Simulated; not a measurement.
**Response to strain in MgS**

Base system: MgS in the rock salt structure (space group Fm-3m, No. 225; a = 5.2297 Å). Axes: x, y, z lie along the cube axes.

Strains are applied to the cell and any free atomic positions relax; under biaxial strain the out-of-plane vector relaxes too; under stress the whole cell relaxes.

Computed with PBE/PAW, spin-orbit coupling left out.

Notes on the quantities. pressure: mean of the normal stresses, compression positive; energy relative to the base: free energy F.

| case | band gap | gap character | smallest direct gap | pressure | energy relative to the base |
|---|---|---|---|---|---|
| base | 2.76 eV | indirect, Γ → X | 3.60 eV | 0.00 GPa | 0 meV/atom |
| biaxial strain +2.28 %, plane normal [001], relaxed out of plane | 2.54 eV | indirect, Γ → M | 3.31 eV | -2.03 GPa | +8.2 meV/atom |
| biaxial strain −1.39 %, plane normal [110], relaxed out of plane | 2.63 eV | indirect, Γ → X | 3.64 eV | 1.57 GPa | +3.6 meV/atom |
| biaxial strain −0.81 %, plane normal [111], relaxed out of plane | 2.74 eV | indirect, Γ → F | 3.66 eV | 0.91 GPa | +1.2 meV/atom |
| isotropic strain −4.40 % | 3.03 eV | indirect, Γ → X | 4.74 eV | 13.15 GPa | +83 meV/atom |
| isotropic strain −0.35 % | 2.78 eV | indirect, Γ → X | 3.69 eV | 0.80 GPa | +0.5 meV/atom |
| uniaxial strain ε_xx = −0.79 % | 2.74 eV | indirect, Γ → M | 3.65 eV | 0.61 GPa | +0.5 meV/atom |
| tensor shear ε_yz = +3.88 % | 2.19 eV | indirect, Γ → X | 3.14 eV | 0.12 GPa | +18 meV/atom |
| tensor shear ε_yz = +0.33 % | 2.73 eV | indirect, Γ → X | 3.57 eV | 0.00 GPa | +0.1 meV/atom |
| uniaxial stress, 3 GPa tension along z | 2.58 eV | indirect, Γ → X | 3.38 eV | – | +5.3 meV/atom |

Stability under load was not tested beyond the relaxation. Labels are those of the standard path for the cell's own space group.
